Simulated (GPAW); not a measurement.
# A self-consistent single point of KCl (I4mm, 2 atoms in the cell) with GPAW

Method: PBE, real-space grid, GPAW PAW datasets PBE (gpaw-data 1.0.1) run with GPAW.

Input:

```python
from ase import Atoms
from gpaw import GPAW, FermiDirac

atoms = Atoms(['K', 'Cl'],
              cell=[[0.000000, 3.135565, 3.135565],
                    [3.135565, 0.000000, 3.135565],
                    [3.135565, 3.135565, 0.000000]],
              scaled_positions=[[0.007973, 0.007973, -0.007973],
                                [0.500000, 0.500000, 0.500000]],
              pbc=True)

calc = GPAW(mode='fd',
            h=0.2,
            xc='PBE',
            kpts=(3, 3, 3),
            occupations=FermiDirac(0.02),
            nbands=-8,
            convergence={'forces': 0.001, 'bands': -6},
            symmetry={'symmorphic': False, 'tolerance': 0.0005},
            maxiter=100)

atoms.calc = calc

energy = atoms.get_potential_energy()
print('Energy (eV):', round(energy, 6))
forces = atoms.get_forces()
print('Forces (eV/Ang):')
print(forces.round(5))
```

Output, abridged:

```
Input parameters:
  convergence: {bands: -6,
                forces: 0.001}
  h: 0.2
  kpts: [3 3 3]
  maxiter: 100
  mode: fd
  nbands: -8
  occupations: {fixmagmom: False,
                name: fermi-dirac,
                width: 0.02}
  symmetry: {symmorphic: False,
             tolerance: 0.0005}
  xc: PBE

species:
  K:
    name: Potassium
    Z: 19.0
    valence: 9
    core: 10
    charge: 0.0
    file: K.PBE.gz

    # Using partial waves for K as LCAO basis

  Cl:
    name: Chlorine
    Z: 17.0
    valence: 7
    core: 10
    charge: 0.0
    file: Cl.PBE.gz

    # Using partial waves for Cl as LCAO basis

Reference energy: -28937.202614  # eV

Spin-paired calculation

Convergence criteria:
 Maximum [total energy] change in last 3 cyles: 0.0005 eV / valence electron
 Maximum integral of absolute [dens]ity change: 0.0001 electrons / valence electron
 Maximum integral of absolute [eigenst]ate change: 4e-08 eV^2 / valence electron
 Maximum change in the atomic [forces] across last 2 cycles: 0.001 eV/Ang OR
Maximum error relative to the maximum force is below inf
 Maximum number of scf [iter]ations: 100

Symmetries present (total): 8
Symmetries with fractional translations: 0
27 k-points: 3 x 3 x 3 Monkhorst-Pack grid
6 k-points in the irreducible part of the Brillouin zone
       k-points in crystal coordinates                weights
   0:     0.00000000    0.00000000    0.00000000          1/27
   1:     0.33333333    0.00000000   -0.33333333          8/27
   2:     0.33333333    0.00000000    0.33333333          4/27
   3:     0.33333333    0.33333333   -0.33333333          4/27
   4:     0.33333333    0.33333333    0.00000000          2/27
   5:     0.33333333    0.33333333    0.33333333          8/27

Wave functions: Uniform real-space grid
  Kinetic energy operator: 12*3+1=37 point O(h^6) finite-difference Laplacian

Occupation numbers: Fermi-Dirac:
  width: 0.0200  # eV

Eigensolver

Densities:
  Coarse grid: 20*20*20 grid
  Fine grid: 40*40*40 grid
  Total Charge: 0.000000

Density mixing:
  Method: separate
  Backend: pulay
  Linear mixing parameter: 0.05
  old densities: 5
  Damping of long wavelength oscillations: 50

Hamiltonian:
  XC and Coulomb potentials evaluated on a 40*40*40 grid
  Interpolation: tri-quintic (5. degree polynomial)
  Poisson solver: FastPoissonSolver using
    Stencil: 12*3+1=37 point O(h^6) finite-difference Laplacian
    FFT axes: [np.int64(0), np.int64(1), np.int64(2)]
    FST axes: []

XC parameters: PBE with 2 nearest neighbor stencil

Number of atoms: 2
Number of atomic orbitals: 9
Number of bands in calculation: 16
Number of valence electrons: 16
Bands to converge: 10

Density initialized from atomic densities
  9 bands from LCAO basis set
  7 bands from random numbers

Atomic positions and initial magnetic moments

Positions:
   0 K     -0.000000   -0.000000    0.050000    ( 0.0000,  0.0000,  0.0000)
   1 Cl     3.135565    3.135565    3.135565    ( 0.0000,  0.0000,  0.0000)

Unit cell:
           periodic     x           y           z      points  spacing
  1. axis:    yes    0.000000    3.135565    3.135565    20     0.1810
  2. axis:    yes    3.135565    0.000000    3.135565    20     0.1810
  3. axis:    yes    3.135565    3.135565    0.000000    20     0.1810

  Lengths:   4.434359   4.434359   4.434359
  Angles:   60.000000  60.000000  60.000000

Effective grid spacing dv^(1/3) = 0.1975

     iter     time        total  log10-change:
                         energy   eigst   dens  force
iter:   1 --:--:--    -7.064168   +1.74
iter:   2 --:--:--    -7.042163   +0.81  -1.30
iter:   3 --:--:--    -6.898864   +0.37  -1.33
iter:   4 --:--:--    -6.887487   +0.04  -1.52
iter:   5 --:--:--    -6.910099   -0.18  -1.60
iter:   6 --:--:--    -6.902387   -0.45  -2.09
iter:   7 --:--:--    -6.902529c  -0.81  -2.47
iter:   8 --:--:--    -6.902130c  -1.11  -2.55
iter:   9 --:--:--    -6.901858c  -1.48  -2.67
iter:  10 --:--:--    -6.901868c  -1.75  -3.42
iter:  11 --:--:--    -6.901873c  -1.98  -3.44
iter:  12 --:--:--    -6.901891c  -2.21  -3.52
iter:  13 --:--:--    -6.901887c  -2.43  -3.72
iter:  14 --:--:--    -6.901887c  -2.68  -4.15c
iter:  15 --:--:--    -6.901887c  -2.91  -4.26c
iter:  16 --:--:--    -6.901887c  -3.11  -4.30c
iter:  17 --:--:--    -6.901887c  -3.35  -4.76c
iter:  18 --:--:--    -6.901887c  -3.56  -4.72c
iter:  19 --:--:--    -6.901887c  -3.78  -4.83c
   [... 11 lines left out ...]
iter:  31 --:--:--    -6.901887c  -6.52  -5.97c
iter:  32 --:--:--    -6.901887c  -6.70  -6.05c
iter:  33 --:--:--    -6.901887c  -6.87  -6.01c
iter:  34 --:--:--    -6.901887c  -7.19  -6.06c
iter:  35 --:--:--    -6.901887c  -7.32  -6.25c
iter:  36 --:--:--    -6.901887c  -7.59c -6.29c
iter:  37 --:--:--    -6.901887c  -7.83c -6.40c -4.60c

Converged after 37 iterations.

Dipole moment: (-1.874170, -1.874170, -3.050443) |e|*Ang

Energy contributions relative to reference atoms: (reference = -28937.202614)

Kinetic:         +4.426562
Potential:       -3.925145
External:        +0.000000
XC:              -7.119574
Entropy (-ST):   -0.000000
Local:           -0.283730
SIC:             +0.000000
--------------------------
Free energy:     -6.901887
Extrapolated:    -6.901887

Showing only first 2 kpts
 Kpt  Band  Eigenvalues  Occupancy
  0     6     -0.26883    2.00000
  0     7     -0.26759    2.00000
  0     8      4.95896    0.00000
  0     9      8.08494    0.00000

  1     6     -0.76881    2.00000
  1     7     -0.58785    2.00000
  1     8      7.40633    0.00000
  1     9      8.42480    0.00000

Fermi level: 1.68294

Gap: 5.227 eV
Transition (v -> c):
  (s=0, k=0, n=7, [0.00, 0.00, 0.00]) -> (s=0, k=0, n=8, [0.00, 0.00, 0.00])
No difference between direct/indirect transitions
Energy (eV): -6.901887

Forces in eV/Ang:
  0 K     0.00000    0.00000   -0.07590
  1 Cl    0.00000    0.00000    0.06961
```

The run converged in 37 iterations.

The starting cell has typed, rounded lattice constants, without a prior relaxation at this level. Its lattice was rescaled by up to half a per cent. One atom was moved a little off its site on purpose.
